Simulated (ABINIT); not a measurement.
A self-consistent single point of zinc-blende AlN with displaced atoms (P1, 2 atoms in the cell; the stable phase is wurtzite) with ABINIT.

Method: PBE, PAW (JTH v2.0 PBE PAW) (plane waves; ABINIT).

The change in words: atoms moved at random. Reference geometry:
```
AlN
1.0
    0.00000     2.18399     2.18399
    2.18399     0.00000     2.18399
    2.18399     2.18399     0.00000
Al N
1 1
Cartesian
  0.00000   0.00000   0.00000
  3.27599   3.27599   3.27599
```

Reference input (self-consistent single point, DFT, PBE, plane waves, PAW (JTH v2.0 PBE PAW)): pseudos = [Al.GGA_PBE-JTH.xml, N.GGA_PBE-JTH.xml]; ecut = 26 Ha; pawecutdg = 52 Ha; pawxcdev = 0; occopt = 1; ngkpt = 9 9 9; nshiftk = 1; shiftk = 0 0 0; potentials = JTH v2.0 PBE PAW; nband = 6; kptopt = 1; nstep = 60. This run's input differs from it in these lines:

```diff
@@ -5,5 +5,5 @@
 rprim
-        -0.0000000000    2.1839950000    2.1839950000
-         2.1839950000   -0.0000000000    2.1839950000
-         2.1839950000    2.1839950000   -0.0000000000
+         0.0000000000    2.1839950000    2.1839950000
+         2.1839950000    0.0000000000    2.1839950000
+         2.1839950000    2.1839950000    0.0000000000
 natom 2
@@ -13,4 +13,4 @@
 xred
-         0.0000000000    0.0000000000    0.0000000000
-         0.7500000000    0.7500000000    0.7500000000
+         0.0063420000    0.9949450000    0.9971110000
+         0.7436580000    0.7550550000    0.7528890000
 ecut 26
```

Log, with long lists cut:

```
--- !BeginCycle
solver: {iscf: 17, nstep: 60, nline: 4, wfoptalg: 10, }
tolerances: {toldfe: 1.00E-09, }
...

     iter   Etot(hartree)      deltaE(h)  residm     nres2
 ETOT  1  -12.307317536558    -1.231E+01 1.288E-01 4.521E+01
 ETOT  2  -12.243644239579     6.367E-02 4.055E-02 1.237E+01
 ETOT  3  -12.233381276496     1.026E-02 2.575E-03 1.085E+00
 ETOT  4  -12.233420272972    -3.900E-05 1.723E-03 3.186E-02
 ETOT  5  -12.233402496397     1.778E-05 4.957E-04 1.415E-03
 ETOT  6  -12.233407790820    -5.294E-06 8.130E-04 2.563E-04
 ETOT  7  -12.233407673431     1.174E-07 1.577E-04 2.165E-05
 ETOT  8  -12.233407672594     8.364E-10 2.612E-04 2.351E-07
 ETOT  9  -12.233407672735    -1.412E-10 4.288E-05 2.529E-07
 At SCF step    9, etot is converged :
  for the second time, diff in etot=  1.412E-10 < toldfe=  1.000E-09

 Cartesian components of stress tensor (hartree/bohr^3)
  sigma(1 1)= -1.81688056E-04  sigma(3 2)= -8.95220115E-05
  sigma(2 2)= -1.88152727E-04  sigma(3 1)=  4.06205398E-05
  sigma(3 3)= -1.89526324E-04  sigma(2 1)=  1.96972234E-05

 ----iterations are completed or convergence reached----

 reduced coordinates (array xred) for    2 atoms
       0.006342000000      0.994945000000      0.997111000000
       0.743658000000      0.755055000000      0.752889000000
 cartesian forces (eV/Angstrom) at end:
    1      0.52436019164684    -0.23886939016034    -0.11767782031721
    2     -0.52436019164684     0.23886939016034     0.11767782031721
 frms,max,avg= 3.3953903E-01 5.2436019E-01   1.899E-03 -1.093E-03 -3.371E-04 e/A
   [... lines left out ...]
 Fermi (or HOMO) energy (hartree) =   0.26358   Average Vxc (hartree)=  -0.39308
 Fermi (or HOMO) energy (eV) =   7.17249   Average Vxc (eV)= -10.69637
   [... lines left out ...]
local_psp           : -9.10914468525371E+00
total_energy        : -1.22333048097836E+01
total_energy_eV     : -3.32885153055405E+02
...

-Cartesian components of stress tensor (GPa)         [Pressure=  5.4857E+00 GPa]
- sigma(1 1)= -5.34544625E+00  sigma(3 2)= -2.63382807E+00
- sigma(2 2)= -5.53564342E+00  sigma(3 1)=  1.19509734E+00
- sigma(3 3)= -5.57605602E+00  sigma(2 1)=  5.79512221E-01

 Calculation completed.
```

The run converged in 9 iterations. Against the reference run the free energy rises by 5.6 meV/atom, the pressure goes from 5.31 to 5.49 GPa, the largest force goes from 0.000 to 0.588 eV/Å and the gap on the mesh goes from 3.484 to 3.390 eV. The 9 9 9 mesh misses the X point, where zinc-blende AlN has its conduction band minimum, so both gaps are upper bounds at this level.

The starting cell comes from a database of computed structures (which also holds hypothetical and non-ambient phases and stackings), without a prior relaxation at this level. For this run, on top of that: atoms moved at random. With a pressure of about 5 GPa the cell is away from its equilibrium volume at this level.

Cost on one core of a shared machine: roughly 2 min.
